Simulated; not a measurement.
Unnamed-code run on Zn₃N₂ (Ia-3, 40 atoms in the cell): self-consistent single point.

Method of the run: LDA (PW92), PAW files made with PBE (plane waves; the unnamed code).

```
Zn3N2
1.0
   -4.78392     4.78392     4.78392
    4.78392    -4.78392     4.78392
    4.78392     4.78392    -4.78392
N Zn
16 24
Direct
  0.50000   0.50000   0.50000
  0.50000   0.00000   0.00000
  0.00000   0.00000   0.50000
  0.00000   0.50000   0.00000
  0.25000   0.71650   0.46650
  0.75000   0.78350   0.03350
  0.46650   0.25000   0.71650
  0.03350   0.75000   0.78350
  0.71650   0.46650   0.25000
  0.78350   0.03350   0.75000
  0.75000   0.28350   0.53350
  0.25000   0.21650   0.96650
  0.53350   0.75000   0.28350
  0.96650   0.25000   0.21650
  0.28350   0.53350   0.75000
  0.21650   0.96650   0.25000
  0.53610   0.77370   0.54340
  0.73030   0.99270   0.95660
  0.76970   0.72630   0.26240
  0.96390   0.50730   0.23760
  0.54340   0.53610   0.77370
  0.95660   0.73030   0.99270
  0.26240   0.76970   0.72630
  0.23760   0.96390   0.50730
  0.77370   0.54340   0.53610
  0.99270   0.95660   0.73030
  0.72630   0.26240   0.76970
  0.50730   0.23760   0.96390
  0.46390   0.22630   0.45660
  0.26970   0.00730   0.04340
  0.23030   0.27370   0.73760
  0.03610   0.49270   0.76240
  0.45660   0.46390   0.22630
  0.04340   0.26970   0.00730
  0.73760   0.23030   0.27370
  0.76240   0.03610   0.49270
  0.22630   0.45660   0.46390
  0.00730   0.04340   0.26970
  0.27370   0.73760   0.23030
  0.49270   0.76240   0.03610
```

Reference input (self-consistent single point, DFT, LDA (PW92), plane waves, PAW files made with PBE): kpoints.mp_grid.grid = 3 3 3; kpoints.mp_grid.shift = 0.5 0.5 0.5; hamiltonian.xc = lda; hamiltonian.pseudopotentials = {kind: paw} (the program's default PAW files); scf.occupations.method = fermi_dirac; scf.occupations.width = 0.1 eV. This run's input differs from it in these lines:

Unnamed-code input:
```diff
@@ -47,3 +47,3 @@
 kpoints:
-  mp_grid: { grid: [3, 3, 3], shift: [0.5, 0.5, 0.5] }
+  mp_grid: { grid: [5, 5, 5], shift: [0.5, 0.5, 0.5] }
 hamiltonian:
```

Log, with long lists cut:

```
SCF iter   1: F=—  HF=-83895.193615 eV  |F-HF|=—  |Δ(HF+E_count)|=         —  Δρ=6.01e-2  dr2=1.66e1  ethr=3.10e-3  ⟨swp⟩=5.5  Hψ=10587  notcnv=0  defer=175
all-band conjugate gradients solve this SCF's bands
preconditioner: auto → Resta (q_TF=auto, 2.650 Å⁻¹)
SCF iter   2: F=—  HF=-83891.840772 eV  |F-HF|=—  |Δ(HF+E_count)|=    3.35e0  Δρ=2.82e-2  dr2=4.39e0  ethr=3.10e-3  ⟨swp⟩=3.0  Hψ=4873  notcnv=0  defer=328
   [... lines left out ...]
SCF iter   7: F=—  HF=-83890.575259 eV  |F-HF|=—  |Δ(HF+E_count)|=   3.54e-5  Δρ=3.38e-5  dr2=5.26e-6  ethr=5.05e-8  ⟨swp⟩=2.1  Hψ=3623  notcnv=0  defer=303
SCF iter   8: F=—  HF=-83890.575625 eV  |F-HF|=—  |Δ(HF+E_count)|=   3.66e-4  Δρ=2.52e-5  dr2=1.92e-6  ethr=1.43e-9  ⟨swp⟩=2.0  Hψ=4149  notcnv=0  defer=303
SCF iter   9: F=—  HF=-83890.575625 eV  |F-HF|=—  |Δ(HF+E_count)|=   2.20e-7  Δρ=5.29e-6  dr2=1.25e-7  ethr=5.22e-10  ⟨swp⟩=2.9  Hψ=4421  notcnv=0  defer=303
SCF iter  10: F=-83890.575625 eV  HF=-83890.575625 eV  |F-HF|=7.09e-9  |Δ(HF+E_count)|=   3.74e-9  Δρ=1.58e-6  dr2=1.40e-8  ethr=2.72e-11  ⟨swp⟩=13.0  Hψ=14073  notcnv=0
SCF 1 converged in 10 iterations: F = -83890.575625 eV  dr2 = 1.40e-8
Free energy (F): -83890.575625 eV
Internal energy: -83890.565387 eV  (E = F + TS)
E sigma→0 (E₀):  -83890.570506 eV
Entropy (-TS):   -0.010238 eV (-0.256 meV/atom)
Fermi energy:    10.869336 eV
--- Forces (eV/Å), atoms counted from 1 ---
  atom   1  N      0.00000000     0.00000000     0.00000000
  atom   2  N      0.00000000     0.00000000    -0.00000000
  atom   3  N      0.00000000     0.00000000    -0.00000000
  atom   4  N      0.00000000     0.00000000    -0.00000000
  atom   5  N      0.86829533     0.00000000    -0.00000000
   [... 31 lines left out ...]
  atom  37  Zn    -0.35725683     0.16682498    -0.29565490
  atom  38  Zn     0.35725683     0.16682498     0.29565490
  atom  39  Zn    -0.35725683    -0.16682498     0.29565490
  atom  40  Zn     0.35725683    -0.16682498    -0.29565490
--- Stress (GPa, compression-positive) ---
        0.814045      -0.000000       0.000000
       -0.000000       0.814045       0.000000
        0.000000      -0.000000       0.814045
  P = ⅓ Tr σ = 0.8140 GPa (8.140 kbar)
  The stress holds the Pulay correction. Without it, at fixed plane waves, as pw.x and ABINIT print it: P = 0.4073 GPa
```

The run converged in 10 iterations. Against the reference run the free energy is nearly the same (within 1 meV/atom), the pressure stays at 0.81 GPa, the largest force hardly changes (0.870 to 0.868 eV/Å) and the gap on the mesh goes from 1.167 to 0.657 eV.

The starting cell was generated: these elements placed on a structure prototype, without a prior relaxation; it need not be a known phase or ordering of this composition. Its lattice was rescaled by a random factor within 2.5 % of one. The unnamed code's pressure includes its estimate of the finite-basis (Pulay) stress. Another mesh or the band path of this cell gives a smaller gap, so this value is not converged in the mesh.

Cost on one core of a shared machine: roughly 60 s.
